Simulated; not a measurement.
Co-slab (√7×√7) on WS2 (2×2), started at parallel, shifted by (1/3,2/3) (WS2 trigonal-prismatic (1H); layers strained to one cell; started ferromagnetic); the local minimum reached from a spacing of 2.9 Å, and another start can end elsewhere

All values below come from PBE+D3(BJ) (plane waves to 420 eV, PAW). Spin–orbit coupling is left out; with elements this heavy it can move edges by tenths of an eV. Its k-point mesh 6×6×1, Fermi–Dirac width 0.05 eV. A dipole correction is on.

| Item | Value |
|---|---|
| gap between facing atomic planes | 2.13 Å |
| step of the vacuum level across the stack (top less bottom) | +0.60 eV |
| in-plane strain of Co-slab against the same thin slab relaxed alone | -2.3 % |
| interaction energy of the frozen layers | -95.8 meV/Å² |
| interaction energy without the D3 term at this geometry | -20.3 meV/Å² |
| work functions of the lower and upper faces | 4.55 and 5.15 eV |
| estimate of the barrier from a rigid shift of the sheet's edges | withheld, since binding this strong or this close can mix the sheet's bands with the metal's |
| work function of the free Co-slab face | 5.11 eV |
| electron barrier by the Schottky–Mott rule, from the layers frozen as in the stack | 1.34 eV |

```yaml
crystal:
  lattice:
    - [6.31872, 0.00000, 0.00000]
    - [-3.15936, 5.47217, 0.00000]
    - [0.00000, 0.00000, 30.02500]
  atoms:
    - { symbol: S, position: [0.33475, 0.16571, 0.31429] }
    - { symbol: S, position: [0.33333, 0.66667, 0.31365] }
    - { symbol: S, position: [0.83429, 0.16904, 0.31429] }
    - { symbol: S, position: [0.83096, 0.66525, 0.31429] }
    - { symbol: W, position: [0.16900, 0.33456, 0.36622] }
    - { symbol: W, position: [0.16556, 0.83100, 0.36622] }
    - { symbol: W, position: [0.66667, 0.33333, 0.36745] }
    - { symbol: W, position: [0.66544, 0.83444, 0.36622] }
    - { symbol: S, position: [0.32771, 0.15974, 0.41962] }
    - { symbol: S, position: [0.33333, 0.66667, 0.42082] }
    - { symbol: S, position: [0.84026, 0.16796, 0.41962] }
    - { symbol: S, position: [0.83204, 0.67229, 0.41962] }
    - { symbol: Co, position: [0.38093, 0.47911, 0.49393], spin: 1.7 }
    - { symbol: Co, position: [0.52089, 0.90182, 0.49393], spin: 1.7 }
    - { symbol: Co, position: [0.66667, 0.33333, 0.49601], spin: 1.7 }
    - { symbol: Co, position: [0.81382, 0.75590, 0.49168], spin: 1.7 }
    - { symbol: Co, position: [0.94208, 0.18618, 0.49168], spin: 1.7 }
    - { symbol: Co, position: [0.09818, 0.61907, 0.49393], spin: 1.7 }
    - { symbol: Co, position: [0.24410, 0.05792, 0.49168], spin: 1.7 }
    - { symbol: Co, position: [0.42710, 0.28566, 0.56001], spin: 1.7 }
    - { symbol: Co, position: [0.57323, 0.71462, 0.55923], spin: 1.7 }
    - { symbol: Co, position: [0.71434, 0.14144, 0.56001], spin: 1.7 }
    - { symbol: Co, position: [0.85856, 0.57290, 0.56001], spin: 1.7 }
    - { symbol: Co, position: [0.00000, 0.00000, 0.55838], spin: 1.7 }
    - { symbol: Co, position: [0.14139, 0.42677, 0.55923], spin: 1.7 }
    - { symbol: Co, position: [0.28538, 0.85861, 0.55923], spin: 1.7 }
    - { symbol: Co, position: [0.38095, 0.47619, 0.62871], spin: 1.7 }
    - { symbol: Co, position: [0.52381, 0.90476, 0.62871], spin: 1.7 }
    - { symbol: Co, position: [0.66667, 0.33333, 0.62894], spin: 1.7 }
    - { symbol: Co, position: [0.80952, 0.76190, 0.62895], spin: 1.7 }
    - { symbol: Co, position: [0.95238, 0.19048, 0.62895], spin: 1.7 }
    - { symbol: Co, position: [0.09524, 0.61905, 0.62871], spin: 1.7 }
    - { symbol: Co, position: [0.23810, 0.04762, 0.62895], spin: 1.7 }
    - { symbol: Co, position: [0.42857, 0.28571, 0.69540], spin: 1.7 }
    - { symbol: Co, position: [0.57143, 0.71429, 0.69534], spin: 1.7 }
    - { symbol: Co, position: [0.71429, 0.14286, 0.69540], spin: 1.7 }
    - { symbol: Co, position: [0.85714, 0.57143, 0.69540], spin: 1.7 }
    - { symbol: Co, position: [0.00000, 0.00000, 0.69536], spin: 1.7 }
    - { symbol: Co, position: [0.14286, 0.42857, 0.69534], spin: 1.7 }
    - { symbol: Co, position: [0.28571, 0.85714, 0.69534], spin: 1.7 }
```
